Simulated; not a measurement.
A periodic model of molten Al42O63: The frame is taken from the liquid, at a set temperature of 3000 K (mean kinetic temperature of the stretch 2886 K), run with the CHGNet potential and a short-range wall. O atoms were pushed apart under 1.9 Å during the dynamics, to hinder bonds among them. The volume is set by the preparation, not predicted. It is a model cell: composition and starting density were chosen by hand, and all elements were melted together. The stretch lasted under a few ps.

```
CELL_PARAMETERS angstrom
     10.37252     0.00000     0.00000
      0.00000    10.37252     0.00000
      0.00000     0.00000    10.37252
ATOMIC_POSITIONS crystal
  Al 0.51084 0.31433 0.33287
  Al 0.21729 0.63138 0.76886
  Al 0.80570 0.66262 0.71657
  Al 0.85835 0.34886 0.02774
  Al 0.04915 0.34636 0.39737
  Al 0.02704 0.50747 0.57409
  Al 0.77859 0.09104 0.25011
  Al 0.16513 0.81778 0.51365
  Al 0.37900 0.34300 0.98482
  Al 0.33053 0.59959 0.99729
  Al 0.28284 0.90107 0.79316
  Al 0.30099 0.46227 0.49299
  Al 0.58924 0.79467 0.14432
  Al 0.49065 0.04481 0.56372
  Al 0.21773 0.13390 0.48952
  Al 0.89406 0.79401 0.33393
  Al 0.65790 0.20072 0.99960
  Al 0.98766 0.58840 0.90522
  Al 0.49045 0.07037 0.31662
  Al 0.41587 0.55664 0.24554
  Al 0.95523 0.06725 0.44427
  Al 0.18577 0.90355 0.25482
  Al 0.82909 0.58215 0.11681
  Al 0.70378 0.37670 0.75741
  Al 0.25109 0.18910 0.19087
  Al 0.97291 0.91302 0.72181
  Al 0.66781 0.83201 0.50302
  Al 0.35883 0.98092 0.02708
  Al 0.56362 0.64334 0.74860
  Al 0.06645 0.81914 0.95369
  Al 0.15086 0.32945 0.77999
  Al 0.11022 0.67215 0.33474
  Al 0.98197 0.13853 0.99697
  Al 0.69708 0.22162 0.54682
  Al 0.63400 0.94049 0.80396
  Al 0.77033 0.54322 0.45561
  Al 0.38202 0.28112 0.68808
  Al 0.63331 0.53527 0.98625
  Al 0.43712 0.82119 0.41442
  Al 0.81828 0.85820 0.02360
  Al 0.15014 0.48525 0.15940
  Al 0.94609 0.17836 0.72154
  O  0.22295 0.94828 0.92588
  O  0.34418 0.20000 0.05528
  O  0.99496 0.27603 0.88824
  O  0.17349 0.96004 0.42662
  O  0.74550 0.70310 0.42327
  O  0.46869 0.85096 0.03663
  O  0.96935 0.02917 0.60658
  O  0.45440 0.41041 0.16496
  O  0.69235 0.04699 0.91852
  O  0.33755 0.21109 0.34090
  O  0.53311 0.22628 0.64822
  O  0.48923 0.58608 0.04753
  O  0.66105 0.40551 0.41583
  O  0.11975 0.08489 0.14255
  O  0.36358 0.64520 0.83966
  O  0.00859 0.06784 0.81841
  O  0.17377 0.67999 0.97054
  O  0.28685 0.75326 0.41482
  O  0.56753 0.49932 0.83374
  O  0.76990 0.35060 0.90851
  O  0.88802 0.97349 0.34582
  O  0.72201 0.44239 0.10690
  O  0.28845 0.30684 0.55969
  O  0.57052 0.14553 0.44538
  O  0.13065 0.32000 0.21854
  O  0.19525 0.58440 0.60226
  O  0.79887 0.26175 0.67220
  O  0.62941 0.14066 0.20365
  O  0.06210 0.36356 0.64102
  O  0.85132 0.19305 0.10783
  O  0.05987 0.80114 0.24713
  O  0.88765 0.56085 0.63005
  O  0.32723 0.00812 0.19812
  O  0.38013 0.01021 0.45220
  O  0.66013 0.77828 0.78787
  O  0.90710 0.65357 0.23137
  O  0.25276 0.44939 0.99780
  O  0.15716 0.52544 0.37285
  O  0.26668 0.61161 0.16855
  O  0.94499 0.72591 0.00791
  O  0.67929 0.51581 0.65127
  O  0.29179 0.10641 0.63901
  O  0.57317 0.90546 0.36322
  O  0.83331 0.82266 0.60648
  O  0.05083 0.18606 0.45084
  O  0.29779 0.28310 0.83263
  O  0.04249 0.74558 0.47505
  O  0.66476 0.00145 0.62590
  O  0.97135 0.46726 0.12213
  O  0.10539 0.49341 0.81959
  O  0.52690 0.29760 0.92610
  O  0.95780 0.94512 0.98735
  O  0.81200 0.18376 0.40005
  O  0.48168 0.71137 0.27408
  O  0.17659 0.83637 0.68535
  O  0.81707 0.57007 0.87590
  O  0.92954 0.43628 0.43163
  O  0.73954 0.92917 0.16060
  O  0.71770 0.69026 0.06751
  O  0.55365 0.69280 0.55956
  O  0.96137 0.75198 0.78912
  O  0.42350 0.46042 0.38361
  O  0.45397 0.92879 0.76584
```

Level of theory: PBE, scalar-relativistic without spin-orbit coupling (plane waves to 420 eV, PAW). Sampling: the zone centre alone; Fermi-Dirac width 0.1 eV; no spin polarisation.

Task: What static pressure (without the ions' kinetic part) does the frame have on this sampling and cutoff?

Result: 6.25 GPa

Task: What forces act on the atoms?

Result: 
```json
[
 {"atom": "Al1", "Fx": "1.05", "Fy": "3.02", "Fz": "-0.56"},
 {"atom": "Al2", "Fx": "-2.42", "Fy": "-1.05", "Fz": "-0.42"},
 {"atom": "Al3", "Fx": "-0.15", "Fy": "3.34", "Fz": "1.26"},
 {"atom": "Al4", "Fx": "4.61", "Fy": "2.22", "Fz": "6.32"},
 {"atom": "Al5", "Fx": "2.27", "Fy": "-2.78", "Fz": "-4.50"},
 {"atom": "Al6", "Fx": "-0.08", "Fy": "1.95", "Fz": "0.12"},
 {"atom": "Al7", "Fx": "1.50", "Fy": "-0.59", "Fz": "0.98"},
 {"atom": "Al8", "Fx": "5.97", "Fy": "3.84", "Fz": "3.75"},
 {"atom": "Al9", "Fx": "1.60", "Fy": "-0.79", "Fz": "1.36"},
 {"atom": "Al10", "Fx": "-0.16", "Fy": "1.45", "Fz": "1.38"},
 {"atom": "Al11", "Fx": "5.34", "Fy": "1.13", "Fz": "-5.54"},
 {"atom": "Al12", "Fx": "-1.72", "Fy": "2.09", "Fz": "-0.41"},
 {"atom": "Al13", "Fx": "-1.17", "Fy": "-0.84", "Fz": "1.07"},
 {"atom": "Al14", "Fx": "1.51", "Fy": "2.41", "Fz": "5.48"},
 {"atom": "Al15", "Fx": "2.40", "Fy": "-1.41", "Fz": "-0.44"},
 {"atom": "Al16", "Fx": "-0.46", "Fy": "-0.40", "Fz": "0.68"},
 {"atom": "Al17", "Fx": "-1.86", "Fy": "0.20", "Fz": "-0.34"},
 {"atom": "Al18", "Fx": "-0.35", "Fy": "0.71", "Fz": "-0.43"},
 {"atom": "Al19", "Fx": "-0.90", "Fy": "-1.59", "Fz": "-0.98"},
 {"atom": "Al20", "Fx": "1.53", "Fy": "0.48", "Fz": "-2.24"},
 {"atom": "Al21", "Fx": "-2.49", "Fy": "0.23", "Fz": "2.95"},
 {"atom": "Al22", "Fx": "0.99", "Fy": "5.28", "Fz": "0.51"},
 {"atom": "Al23", "Fx": "1.81", "Fy": "-1.93", "Fz": "-0.02"},
 {"atom": "Al24", "Fx": "-1.97", "Fy": "3.04", "Fz": "0.57"},
 {"atom": "Al25", "Fx": "-1.84", "Fy": "-0.07", "Fz": "0.01"},
 {"atom": "Al26", "Fx": "-1.70", "Fy": "-1.91", "Fz": "-1.00"},
 {"atom": "Al27", "Fx": "2.10", "Fy": "-0.53", "Fz": "3.13"},
 {"atom": "Al28", "Fx": "0.44", "Fy": "1.48", "Fz": "1.45"},
 {"atom": "Al29", "Fx": "-2.16", "Fy": "-0.53", "Fz": "-3.20"},
 {"atom": "Al30", "Fx": "1.57", "Fy": "0.73", "Fz": "0.53"},
 {"atom": "Al31", "Fx": "-3.05", "Fy": "1.92", "Fz": "2.18"},
 {"atom": "Al32", "Fx": "0.12", "Fy": "0.53", "Fz": "-0.28"},
 {"atom": "Al33", "Fx": "2.88", "Fy": "-4.66", "Fz": "0.64"},
 {"atom": "Al34", "Fx": "-1.30", "Fy": "-0.55", "Fz": "-4.22"},
 {"atom": "Al35", "Fx": "-2.72", "Fy": "1.36", "Fz": "-2.97"},
 {"atom": "Al36", "Fx": "-0.90", "Fy": "-4.04", "Fz": "2.15"},
 {"atom": "Al37", "Fx": "1.82", "Fy": "-4.55", "Fz": "1.36"},
 {"atom": "Al38", "Fx": "-0.04", "Fy": "-1.14", "Fz": "-0.08"},
 {"atom": "Al39", "Fx": "0.18", "Fy": "-2.35", "Fz": "-0.76"},
 {"atom": "Al40", "Fx": "0.62", "Fy": "-1.22", "Fz": "1.16"},
 {"atom": "Al41", "Fx": "-0.19", "Fy": "-3.30", "Fz": "-1.82"},
 {"atom": "Al42", "Fx": "-1.28", "Fy": "2.05", "Fz": "-2.03"},
 {"atom": "O43", "Fx": "-1.74", "Fy": "-0.05", "Fz": "4.02"},
 {"atom": "O44", "Fx": "-0.04", "Fy": "-3.49", "Fz": "0.26"},
 {"atom": "O45", "Fx": "0.87", "Fy": "0.60", "Fz": "0.65"},
 {"atom": "O46", "Fx": "-2.93", "Fy": "2.47", "Fz": "-1.24"},
 {"atom": "O47", "Fx": "1.94", "Fy": "1.40", "Fz": "-2.92"},
 {"atom": "O48", "Fx": "0.26", "Fy": "1.56", "Fz": "0.05"},
 {"atom": "O49", "Fx": "-0.33", "Fy": "2.24", "Fz": "-1.19"},
 {"atom": "O50", "Fx": "0.12", "Fy": "-3.45", "Fz": "1.64"},
 {"atom": "O51", "Fx": "0.21", "Fy": "0.05", "Fz": "0.27"},
 {"atom": "O52", "Fx": "1.16", "Fy": "-0.36", "Fz": "-0.47"},
 {"atom": "O53", "Fx": "1.47", "Fy": "1.08", "Fz": "0.96"},
 {"atom": "O54", "Fx": "-0.54", "Fy": "2.18", "Fz": "0.67"},
 {"atom": "O55", "Fx": "-0.21", "Fy": "-1.29", "Fz": "0.03"},
 {"atom": "O56", "Fx": "-1.83", "Fy": "-0.74", "Fz": "-0.55"},
 {"atom": "O57", "Fx": "1.90", "Fy": "1.31", "Fz": "-3.50"},
 {"atom": "O58", "Fx": "0.80", "Fy": "-2.20", "Fz": "1.22"},
 {"atom": "O59", "Fx": "-1.79", "Fy": "1.92", "Fz": "-2.38"},
 {"atom": "O60", "Fx": "-1.56", "Fy": "-0.79", "Fz": "-0.64"},
 {"atom": "O61", "Fx": "0.03", "Fy": "-0.08", "Fz": "0.95"},
 {"atom": "O62", "Fx": "-4.64", "Fy": "-3.53", "Fz": "-5.11"},
 {"atom": "O63", "Fx": "-2.15", "Fy": "-5.50", "Fz": "-4.02"},
 {"atom": "O64", "Fx": "1.11", "Fy": "1.18", "Fz": "0.28"},
 {"atom": "O65", "Fx": "-1.19", "Fy": "4.05", "Fz": "-2.17"},
 {"atom": "O66", "Fx": "0.13", "Fy": "2.08", "Fz": "-1.66"},
 {"atom": "O67", "Fx": "0.49", "Fy": "1.06", "Fz": "2.16"},
 {"atom": "O68", "Fx": "1.35", "Fy": "-1.25", "Fz": "-0.11"},
 {"atom": "O69", "Fx": "1.08", "Fy": "-0.79", "Fz": "0.47"},
 {"atom": "O70", "Fx": "-4.40", "Fy": "1.38", "Fz": "-1.16"},
 {"atom": "O71", "Fx": "-0.10", "Fy": "-4.41", "Fz": "-0.55"},
 {"atom": "O72", "Fx": "0.17", "Fy": "-0.33", "Fz": "-1.48"},
 {"atom": "O73", "Fx": "1.55", "Fy": "1.72", "Fz": "-1.93"},
 {"atom": "O74", "Fx": "2.39", "Fy": "-0.70", "Fz": "-2.45"},
 {"atom": "O75", "Fx": "1.22", "Fy": "-2.48", "Fz": "0.87"},
 {"atom": "O76", "Fx": "1.16", "Fy": "-3.54", "Fz": "-1.95"},
 {"atom": "O77", "Fx": "1.29", "Fy": "-2.12", "Fz": "1.26"},
 {"atom": "O78", "Fx": "0.59", "Fy": "1.69", "Fz": "5.85"},
 {"atom": "O79", "Fx": "-0.99", "Fy": "-0.06", "Fz": "1.48"},
 {"atom": "O80", "Fx": "0.70", "Fy": "-4.74", "Fz": "0.92"},
 {"atom": "O81", "Fx": "-0.94", "Fy": "0.38", "Fz": "2.21"},
 {"atom": "O82", "Fx": "-2.08", "Fy": "-2.16", "Fz": "2.34"},
 {"atom": "O83", "Fx": "0.03", "Fy": "1.07", "Fz": "-0.92"},
 {"atom": "O84", "Fx": "0.19", "Fy": "-0.88", "Fz": "2.09"},
 {"atom": "O85", "Fx": "1.74", "Fy": "1.06", "Fz": "0.41"},
 {"atom": "O86", "Fx": "-0.99", "Fy": "-0.13", "Fz": "0.99"},
 {"atom": "O87", "Fx": "6.13", "Fy": "4.55", "Fz": "-0.38"},
 {"atom": "O88", "Fx": "0.50", "Fy": "0.75", "Fz": "-1.43"},
 {"atom": "O89", "Fx": "-7.36", "Fy": "-4.48", "Fz": "-2.92"},
 {"atom": "O90", "Fx": "-2.40", "Fy": "-0.56", "Fz": "-0.42"},
 {"atom": "O91", "Fx": "0.11", "Fy": "-0.21", "Fz": "-3.62"},
 {"atom": "O92", "Fx": "-0.12", "Fy": "2.79", "Fz": "0.24"},
 {"atom": "O93", "Fx": "3.19", "Fy": "-2.38", "Fz": "0.58"},
 {"atom": "O94", "Fx": "-0.84", "Fy": "1.95", "Fz": "1.24"},
 {"atom": "O95", "Fx": "0.35", "Fy": "-0.99", "Fz": "1.01"},
 {"atom": "O96", "Fx": "1.29", "Fy": "0.86", "Fz": "-0.47"},
 {"atom": "O97", "Fx": "-0.29", "Fy": "-0.77", "Fz": "0.25"},
 {"atom": "O98", "Fx": "0.29", "Fy": "-0.28", "Fz": "0.14"},
 {"atom": "O99", "Fx": "-2.56", "Fy": "3.43", "Fz": "1.09"},
 {"atom": "O100", "Fx": "-0.33", "Fy": "-2.24", "Fz": "-0.86"},
 {"atom": "O101", "Fx": "-3.48", "Fy": "3.41", "Fz": "-0.44"},
 {"atom": "O102", "Fx": "-1.97", "Fy": "3.37", "Fz": "0.56"},
 {"atom": "O103", "Fx": "2.53", "Fy": "0.91", "Fz": "0.30"},
 {"atom": "O104", "Fx": "-1.15", "Fy": "0.70", "Fz": "2.52"},
 {"atom": "O105", "Fx": "-0.79", "Fy": "0.52", "Fz": "0.16"}
]
```
(forces in eV/Å)
